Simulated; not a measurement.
What x(C) = 0.5, 10 atoms, P4/mmm (arrangement B) does to VPbO3

Start from VPbO3 in the cubic perovskite structure (space group Pm-3m, No. 221; a = 3.845 Å; a cell from a computed database, its experimental status unchecked).

The other end (x = 1) is VCO3 in the cubic perovskite structure (space group Pm-3m, No. 221; ferromagnetic; a hypothetical phase, not in the database extracts checked): 9.91 Å³/atom, gap zero; this end may not be an ambient phase.

It is then changed as follows: C replaces 50.0 % of the Pb, ordered in a cell of 10 atoms (starting symmetry P4/mmm) and fully relaxed.

Calculations: PBEsol, no SOC. k-mesh 9×9×12 (Γ-centred); smearing 0.05 eV (Fermi–Dirac), for the changed cell.

```json
[
 {"quantity": "volume per atom", "base": "11.37 Å³", "changed": "10.67 Å³", "shift": "-0.70 Å³"},
 {"quantity": "density", "base": "8.94 g/cm³", "changed": "6.49 g/cm³", "shift": "-2.45 g/cm³"},
 {"quantity": "shortest interatomic distance", "base": "1.922 Å", "changed": "1.873 Å", "shift": "-0.0496 Å"},
 {"quantity": "band gap", "base": "zero", "changed": "zero", "shift": "–"},
 {"quantity": "magnetic state", "base": "non-magnetic", "changed": "ferromagnetic", "shift": "–"},
 {"quantity": "largest site moment", "base": "0.00 μB", "changed": "1.00 μB", "shift": "+1.00 μB"},
 {"quantity": "mixing energy (to 0.01 eV only: unlike meshes or grids) (against an end that may be hypothetical)", "base": "–", "changed": "-0.01 eV/atom", "shift": "–"},
 {"quantity": "deviation of the volume from the linear (Vegard-type) interpolation", "base": "–", "changed": "+0.3 %", "shift": "–"}
]
```

The magnetic state is the one reached from the starting moments; the real material's order can differ, and small cells can't hold many antiferromagnetic ones. Each cell is one ordered arrangement of few atoms, which overstates ordering effects compared with a random alloy. No phonon test of stability was made. Starting moments died away, wholly or in part, for the base; another magnetic solution may exist. No Hubbard U is applied, and correlation can decide whether such a compound is a metal. Spin-polarised in the final run: V2PbCO6 and VCO3; the other runs are not. An odd electron count without spin: VPbO3. Many cubic perovskites are stable only at high temperature; tilts and polar distortions were not tested.
